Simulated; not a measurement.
Cell and atoms of liquid or glassy (it is in mid-quench) Si₄₅O₁₈N₄₈: The frame is taken from the quench, at a set temperature of 1485 K (mean kinetic temperature of the ramp that ends there 1536 K), run with the CHGNet potential and a short-range wall. O and N atoms were pushed apart under 1.9 Å during the dynamics, to hinder bonds among them. The volume is set by the preparation, not predicted. It is a model cell: composition and starting density were chosen by hand, and all elements were melted together. The stretch lasted under a few ps.

```xyz
111
Lattice="11.4474 0.0000 0.0000 0.0000 11.4474 0.0000 0.0000 0.0000 11.4474" Properties=species:S:1:pos:R:3 pbc="T T T"
Si    10.2313     5.4857     7.5982
Si     7.1314    10.2055     9.0408
Si     1.8681     9.3845     7.0942
Si     3.8163     5.4658     0.3729
Si     5.6048     0.1129     4.1049
Si     9.9521     5.3376    10.7493
Si     5.3558     0.9877     1.2431
Si     6.4708     4.9275    10.6119
Si     0.7836     0.7720     7.0740
Si     1.3836     9.8519     1.2114
Si     7.3835    10.3394     1.6024
Si     4.7563     9.4432     0.4127
Si     3.1105     3.2353     2.6313
Si     4.4357     6.2488     6.5764
Si     6.5166     4.4813     7.4772
Si     7.9009     0.9809     8.7784
Si     2.4443     1.8072     9.5485
Si     8.1273     3.6618     0.9151
Si     3.3253     5.9063     4.4101
Si     8.8409     3.7710     9.2624
Si     0.7228     9.9160     9.4714
Si    10.2168     7.7189     0.9339
Si     7.3368     7.9555    11.1079
Si     3.7488     4.8148     9.1093
Si     2.8230     7.5814     9.8297
Si     5.2858     8.4266     8.8717
Si     1.0298     0.5806     0.2601
Si     9.2999     1.2036     0.0109
Si     1.8146     6.3843     7.2881
Si     7.5622     9.4805     4.6192
Si     8.6392     6.2318     5.5636
Si     6.3555     6.5917     4.6843
Si     7.4384     2.0720     5.6638
Si     9.8486     3.7461     3.9162
Si     8.6178     5.8579     2.7231
Si     4.9100     9.7536     6.7479
Si    10.1288     2.6385     6.4417
Si     4.9644    11.4182     9.4478
Si    10.0568    10.1416    11.4177
Si     9.1133    11.4077     6.8510
Si     3.1183     7.4412     1.6440
Si     0.8445     2.3894     4.2704
Si     2.9953     0.2371     5.3807
Si     6.1862     5.6667     1.5673
Si     3.0789     2.8444     0.1551
O      1.3294     8.0114     6.5317
O      0.4500     5.3356     7.7290
O      6.8618     1.1649     4.4854
O      3.7189     1.0891     9.1048
O     11.1053     6.2970     0.1579
O      2.6501     6.9004     3.1947
O      9.7055     6.6870     6.7024
O      7.8779     9.5097     3.0885
O      8.9002     1.8596     9.7750
O      8.8900    10.2556     5.7431
O      0.2694     3.1556     5.6092
O     10.7295     9.6779    10.0548
O      1.3640     1.7409     8.3508
O     10.9514     2.6130     3.4725
O      6.4117     3.2423     6.4189
O      3.5455     4.5024     3.7291
O      0.9507    11.2834     1.7792
O      8.1727     2.1007     0.9451
N      2.7430     6.8391    11.2590
N      1.6881    10.6792    10.9390
N      9.0623     2.7680     5.1764
N      3.2343     9.0660     1.3523
N      9.1733     4.2749     2.2545
N     11.3183     9.0546     0.9871
N      7.8813     1.3335     7.1237
N      9.6878     5.9162     9.0704
N      0.8098    10.6510     7.8589
N      5.3931    10.2156     8.3849
N      2.6678     4.3203     1.0698
N      9.1482     4.0334    11.0129
N      9.4279     5.5196     4.2981
N      7.0213     4.0640     9.1688
N      4.8003     6.5419     4.9437
N      4.8051     4.9105     7.5459
N      6.2225    11.4403     2.3850
N      4.9337     8.0463     7.1798
N      8.6901    10.9676     8.5494
N      8.9621     8.6167    11.3861
N      1.2175     0.6712     5.4309
N      9.2106     7.1157     2.0041
N      5.0313    11.1755    11.3789
N      6.8724     5.7452     3.1001
N     10.4531     1.0389     6.8697
N      4.4927     6.6134     1.4182
N      4.3229     2.2231     1.2733
N      4.2303     8.6470    10.1163
N     10.7532     0.4480    11.2490
N      9.6853     3.7447     7.6969
N      3.2373    10.0864     6.2765
N      2.8678     5.7668     6.1320
N      6.4175     0.6786     9.4433
N      6.4580     9.0833     0.9586
N      5.9185    10.0532     5.2076
N      7.4347     7.7742     5.0692
N      3.1466     3.4241     9.7919
N      6.7928     8.6553     9.5264
N      2.1182     2.1140     3.3435
N      1.7969     8.7405     8.9460
N      8.6644    11.1036     0.7102
N      7.0266     6.3401    11.3738
N      2.6942     6.2272     8.6483
N      6.4139     4.0531     0.7238
N      1.6979     2.0158    11.2972
N      6.9715     5.7032     6.2640
N      4.7549     5.4324    10.3240
N      4.0824     0.4341     4.1929
```

These are PBE, scalar-relativistic without spin-orbit coupling (plane waves to 420 eV, PAW) values and carry that method's errors. Sampling: the zone centre alone; Fermi-Dirac width 0.1 eV; no spin polarisation.

What static pressure (without the ions' kinetic part) does the frame have on this sampling and cutoff?

-0.23 GPa

List the forces that the calculation returns.


| atom | Fx | Fy | Fz |
|---|---|---|---|
| Si1 | 3.38 | -1.74 | 2.28 |
| Si2 | 1.88 | 2.10 | -0.77 |
| Si3 | -1.14 | 0.65 | 5.15 |
| Si4 | -3.57 | 2.64 | -2.47 |
| Si5 | 4.69 | -2.35 | 0.32 |
| Si6 | 5.51 | 9.49 | -2.43 |
| Si7 | 0.31 | -5.23 | -1.35 |
| Si8 | -2.84 | 0.13 | -1.66 |
| Si9 | -2.81 | -1.64 | 2.34 |
| Si10 | 1.61 | -1.49 | -3.74 |
| Si11 | 1.04 | -0.44 | 1.90 |
| Si12 | -0.42 | 0.38 | -1.25 |
| Si13 | -0.15 | 2.27 | 0.20 |
| Si14 | 1.29 | 2.11 | 1.93 |
| Si15 | -2.06 | 0.55 | -2.31 |
| Si16 | -1.16 | 2.05 | -0.94 |
| Si17 | -3.65 | 3.88 | -0.06 |
| Si18 | 1.76 | 1.52 | 3.41 |
| Si19 | -1.33 | 1.99 | -0.77 |
| Si20 | -0.73 | 0.66 | -1.40 |
| Si21 | 3.39 | 1.52 | 0.60 |
| Si22 | 0.13 | -0.11 | -2.50 |
| Si23 | 2.50 | 4.32 | 1.92 |
| Si24 | 0.86 | 1.69 | -3.28 |
| Si25 | -1.60 | 1.78 | -1.88 |
| Si26 | -1.62 | 0.17 | -1.52 |
| Si27 | -3.28 | -2.26 | 0.02 |
| Si28 | -2.95 | -1.66 | 1.71 |
| Si29 | -4.56 | 0.11 | -1.81 |
| Si30 | -0.15 | -1.79 | 4.52 |
| Si31 | -3.42 | 2.39 | 1.49 |
| Si32 | 3.39 | -2.27 | -0.43 |
| Si33 | 0.70 | 3.69 | 2.31 |
| Si34 | -3.59 | 1.19 | -1.60 |
| Si35 | 1.34 | -1.73 | 2.72 |
| Si36 | 0.17 | -1.89 | -4.06 |
| Si37 | 1.64 | 0.25 | -0.03 |
| Si38 | -3.19 | 3.54 | 4.73 |
| Si39 | -1.92 | -1.02 | 2.41 |
| Si40 | -0.61 | 0.56 | 0.84 |
| Si41 | -2.10 | -0.89 | -0.08 |
| Si42 | 0.46 | -2.45 | 2.81 |
| Si43 | -2.51 | -1.67 | -1.03 |
| Si44 | -1.34 | 2.63 | -0.46 |
| Si45 | 0.94 | 4.04 | -0.09 |
| O46 | 0.10 | -3.32 | -0.64 |
| O47 | 0.75 | 2.13 | -2.26 |
| O48 | -0.80 | 0.38 | 0.39 |
| O49 | 4.45 | -4.73 | -0.86 |
| O50 | -3.09 | -0.73 | -0.78 |
| O51 | -0.56 | 0.33 | 0.05 |
| O52 | -0.27 | 0.42 | -1.37 |
| O53 | 0.41 | 2.28 | -2.21 |
| O54 | 0.04 | 1.39 | 0.27 |
| O55 | -1.56 | -0.49 | -1.40 |
| O56 | -1.39 | 0.79 | 2.56 |
| O57 | -0.02 | -0.59 | -3.10 |
| O58 | -0.68 | -0.03 | -1.14 |
| O59 | -1.30 | 0.46 | -2.80 |
| O60 | 0.96 | -2.72 | -1.40 |
| O61 | 0.17 | -3.60 | -1.87 |
| O62 | 1.00 | 1.95 | 1.66 |
| O63 | 1.04 | -2.89 | -1.02 |
| N64 | -1.70 | -2.15 | 5.30 |
| N65 | -0.65 | -1.29 | -0.96 |
| N66 | -2.59 | 0.33 | -1.66 |
| N67 | -1.28 | 2.65 | 0.76 |
| N68 | -1.89 | -1.78 | -0.97 |
| N69 | -0.10 | 0.01 | 1.11 |
| N70 | 1.07 | -1.39 | -1.58 |
| N71 | -1.73 | -2.51 | 6.78 |
| N72 | 0.76 | 0.14 | -1.99 |
| N73 | 0.06 | -0.93 | -3.49 |
| N74 | 2.27 | -2.58 | 1.01 |
| N75 | -1.90 | -3.18 | -0.30 |
| N76 | 0.87 | -1.66 | 0.06 |
| N77 | 2.16 | 0.57 | -0.69 |
| N78 | -2.48 | 0.23 | -0.97 |
| N79 | 0.73 | -0.43 | 3.09 |
| N80 | -1.68 | 1.38 | -0.51 |
| N81 | -0.39 | -1.48 | 1.98 |
| N82 | -1.35 | -3.70 | 0.28 |
| N83 | 0.39 | -1.20 | -0.24 |
| N84 | 3.77 | 0.71 | -0.52 |
| N85 | -0.17 | 0.60 | 0.92 |
| N86 | -1.30 | 0.15 | -0.84 |
| N87 | -0.32 | 0.99 | 0.32 |
| N88 | 1.84 | -0.49 | 0.58 |
| N89 | 7.45 | -4.46 | 0.90 |
| N90 | -2.43 | 2.00 | 1.03 |
| N91 | 0.03 | -0.31 | 2.10 |
| N92 | 1.87 | 1.48 | 0.37 |
| N93 | -0.07 | 0.43 | 0.22 |
| N94 | 0.47 | 2.28 | 0.00 |
| N95 | -2.11 | 0.44 | -2.78 |
| N96 | 3.29 | -0.15 | 0.44 |
| N97 | -2.40 | -2.58 | -2.99 |
| N98 | 0.83 | 1.55 | -0.35 |
| N99 | 3.17 | 1.05 | -0.32 |
| N100 | -0.80 | -2.55 | 1.57 |
| N101 | 3.32 | -1.79 | 1.90 |
| N102 | 2.03 | 1.86 | -1.71 |
| N103 | 1.30 | -1.68 | -0.37 |
| N104 | 0.07 | 0.06 | -1.05 |
| N105 | 0.07 | -0.28 | 1.31 |
| N106 | 2.84 | 0.24 | 3.31 |
| N107 | 0.99 | 1.14 | 0.14 |
| N108 | 0.56 | -0.74 | -2.44 |
| N109 | 2.97 | 0.17 | -0.44 |
| N110 | 1.95 | -1.42 | 1.24 |
| N111 | -3.30 | 1.60 | 0.71 |
(forces in eV/Å)
